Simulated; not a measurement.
H2 on the 1x1 (10-10) surface of wurtzite ZnO (cut with top plane O + Zn), one in a 2x1 cell, energies for each (34.7 Å²). Energies are against H2(g), without zero-point or thermal terms; each row is named by its start (#2, #3: further inequivalent places of a kind).

These are PBE with D3(BJ) dispersion (plane waves to 420 eV, PAW) values and carry that method's errors.

Set-up: 34 atoms, 9.4 Å thick at the start under the adsorbate (thin: gaps and levels are the slab's own); mesh 3x4x1; 0.01 eV smearing; dipole correction on; 16 atoms held, the rest relaxed; each run with such symmetry as its start has; no spin, no spin-orbit, no U.

A negative adsorption energy means that the adsorbate is more stable on the surface than in its reference. Heights count from the host atoms within 0.3 Å of the top one.

```csv
starting site,E_ads (eV),height (Å),nearest host atom (Å),bonded to,change of the vacuum step (eV),lateral drift (Å)
top O,-0.04,___,O 3.15,none within bonding distance,0.03,0.0
top Zn,-0.10,2.02,Zn 2.53,none within bonding distance,-0.36,0.9
top Zn #2,-0.08,2.35,O 3.00,none within bonding distance,0.00,0.7
over O at depth 0.9 Å,-0.08,2.20,O 3.03,none within bonding distance,-0.06,1.0
hollow O-O-Zn-Zn-Zn,___,2.43,O 2.98,none within bonding distance,-0.06,0.0
```

Problem. Fill in the missing entries.

Solution. 
- top O, height (Å): 3.12
- hollow O-O-Zn-Zn-Zn, E_ads (eV): -0.07
